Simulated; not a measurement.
A structure of fcc La (0 0 1) on Si0.75Ge0.25, ordered (0 0 1) (film strained to the substrate, started from cuts of the bulks and a machine-learned relaxation) off equilibrium:

```yaml
crystal:
  lattice:
    - [5.53257, 0.00000, -0.31075]
    - [0.00000, 5.53278, -0.15086]
    - [-4.24511, 0.66097, 24.30711]
  atoms:
    - { symbol: Ge, position: [0.01061, 0.91644, 0.13346] }
    - { symbol: Si, position: [0.51294, 0.41647, 0.13646] }
    - { symbol: Ge, position: [0.39897, 0.91637, 0.02067] }
    - { symbol: Si, position: [0.89241, 0.41570, 0.01568] }
    - { symbol: Si, position: [0.20227, 0.18366, 0.07762] }
    - { symbol: Si, position: [0.70896, 0.64693, 0.07787] }
    - { symbol: Ge, position: [0.22863, 0.91031, 0.36448] }
    - { symbol: Si, position: [0.72936, 0.41110, 0.36530] }
    - { symbol: Si, position: [0.81746, 0.16802, 0.19277] }
    - { symbol: Si, position: [0.31680, 0.66179, 0.19277] }
    - { symbol: Ge, position: [0.62462, 0.91348, 0.25085] }
    - { symbol: Si, position: [0.12331, 0.41317, 0.24997] }
    - { symbol: Si, position: [0.42545, 0.16812, 0.30744] }
    - { symbol: Si, position: [0.92581, 0.65055, 0.30760] }
    - { symbol: Ge, position: [0.45469, 0.90867, 0.59426] }
    - { symbol: Si, position: [0.96114, 0.40868, 0.59939] }
    - { symbol: Si, position: [0.03518, 0.16327, 0.42264] }
    - { symbol: Si, position: [0.53461, 0.65507, 0.42251] }
    - { symbol: Ge, position: [0.84311, 0.90845, 0.48153] }
    - { symbol: Si, position: [0.34048, 0.40893, 0.47874] }
    - { symbol: Si, position: [0.65186, 0.17637, 0.53747] }
    - { symbol: Si, position: [0.14593, 0.64082, 0.53732] }
    - { symbol: La, position: [0.61631, 0.90939, 0.75335] }
    - { symbol: La, position: [0.11199, 0.40935, 0.75060] }
    - { symbol: La, position: [0.00492, 0.90878, 0.64325] }
    - { symbol: La, position: [0.50751, 0.40803, 0.64615] }
    - { symbol: La, position: [0.84821, 0.91594, 0.97119] }
    - { symbol: La, position: [0.34476, 0.41676, 0.96880] }
    - { symbol: La, position: [0.22869, 0.91523, 0.86099] }
    - { symbol: La, position: [0.73178, 0.41474, 0.86316] }
```

Calculation: PBE (plane waves to 420 eV, PAW). Scalar-relativistic, without spin–orbit coupling; the runs are not spin-polarised. Its k-point mesh 6×6×1, Fermi–Dirac width 0.05 eV.

### Question
What forces act on the atoms (eV/Å, in the order given), and what is the pressure?

### Answer
| atom | Fx | Fy | Fz |
|---|---|---|---|
| Ge1 | -0.050 | 0.023 | 0.188 |
| Si2 | -0.047 | 0.000 | 0.036 |
| Ge3 | -0.031 | 0.004 | -0.157 |
| Si4 | 0.003 | 0.018 | 0.174 |
| Si5 | -0.011 | -0.166 | -0.028 |
| Si6 | -0.033 | 0.163 | -0.062 |
| Ge7 | 0.054 | 0.091 | 0.017 |
| Si8 | 0.065 | 0.003 | 0.055 |
| Si9 | -0.003 | -0.101 | -0.071 |
| Si10 | -0.033 | -0.057 | -0.040 |
| Ge11 | -0.029 | 0.051 | -0.070 |
| Si12 | -0.039 | 0.078 | -0.125 |
| Si13 | 0.020 | -0.107 | 0.085 |
| Si14 | -0.011 | 0.009 | 0.028 |
| Ge15 | 0.057 | 0.026 | 0.169 |
| Si16 | -0.014 | 0.009 | -0.189 |
| Si17 | -0.047 | -0.096 | 0.013 |
| Si18 | 0.058 | 0.050 | 0.048 |
| Ge19 | 0.006 | 0.045 | -0.190 |
| Si20 | 0.040 | 0.022 | -0.001 |
| Si21 | 0.014 | -0.168 | 0.034 |
| Si22 | -0.006 | 0.123 | 0.048 |
| La23 | 0.028 | 0.025 | 0.104 |
| La24 | 0.046 | 0.022 | 0.052 |
| La25 | -0.005 | 0.001 | 0.262 |
| La26 | 0.018 | 0.022 | 0.136 |
| La27 | -0.039 | -0.021 | -0.235 |
| La28 | -0.010 | -0.032 | -0.139 |
| La29 | 0.005 | -0.024 | -0.097 |
| La30 | -0.007 | -0.016 | -0.044 |

Pressure: 1.09 GPa.
